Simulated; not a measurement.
# Short convergence ladders for SrF₂ (Fm-3m, 3 atoms in the cell)

```xyz
3
Lattice="0.0000 2.8855 2.8855 2.8855 0.0000 2.8855 2.8855 2.8855 0.0000" Properties=species:S:1:pos:R:3 pbc="T T T"
Sr     0.0000     0.0000     0.0000
F      1.4427     1.4427     1.4427
F      4.3282     4.3282     4.3282
```

Base method: PBE (plane waves, PAW).

Base settings: basis.ecutwfc = 420 eV; kpoints.mp_grid.grid = 7 7 7; hamiltonian.xc = pbe; hamiltonian.pseudopotentials = {kind: paw} (the program's default PAW files); scf.occupations.method = fermi_dirac; scf.occupations.width = 0.02 eV.

The count of work is k-points × plane waves × bands × iterations; it is no time. Core times come from one kind of shared machine, to one figure; runs under 30 s give none.

**Zone-centre phonons against the SCF threshold**

In this ladder: scf.occupations.method = fixed; scf.occupations.width = default; phonons.method = dfpt; phonons.dielectric = true; phonons.rigid_motions = translations.

The mesh stays at the base's, so the ladder's end is converged at best in this setting alone.

Only quantities that move along the ladder and can be compared are tabulated.

ε∞ and Born charges come from denser meshes that the program picks itself.

| scf.convergence.dr2_threshold | largest Born charge (mean of the diagonal) (e) |
|---|---|
| 0.001 eV | 2.447 |
| 1e-05 eV | 2.415 |
| 1e-07 eV | 2.420 |
| 1e-09 eV | 2.420 |
| 1e-11 eV | 2.420 |

From a scf.convergence.dr2_threshold of 1e-07 eV on, the largest Born charge (mean of the diagonal) stays at 2.420 e; at 1e-05 eV it is off by about 0.005 e.

**The size of the supercell around a displaced atom**

On SrF2 (Fm-3m, 6 atoms in the cell), and larger cells.

Steps: 2 x 1 x 1 supercell, one F atom moved by 0.02 angstrom along z; 2 x 2 x 1 supercell, one F atom moved by 0.02 angstrom along z; and so on, with the mesh thinned in proportion.

Only quantities that move along the ladder and can be compared are tabulated.

| atoms | largest change of a force by the displacement (eV/Å) | count of work / last | core time / last (rough) |
|---|---|---|---|
| 6 | 0.0890 | 0.077 | – |
| 12 | 0.0948 | 0.13 | 0.08 |
| 24 | 0.0918 | 0.29 | 0.1 |
| 36 | 0.0924 | 0.83 | 0.4 |
| 54 | 0.0932 | 1.0 | 1 |

State of the largest change of a force by the displacement at the end of the ladder: still drifting one way, by 0.0014 eV/Å over the last two steps, so the last step is no safe reference.

On the base run: the starting cell has typed, rounded lattice constants, without a prior relaxation at this level. Its lattice was rescaled by up to half a per cent. In the base run, with a pressure of about 3 GPa the cell is away from its equilibrium volume at this level.

Left out of this page: 1 run of the series outside the window shown, repeating another row's setting, or not comparable.

Keys are those of the program.
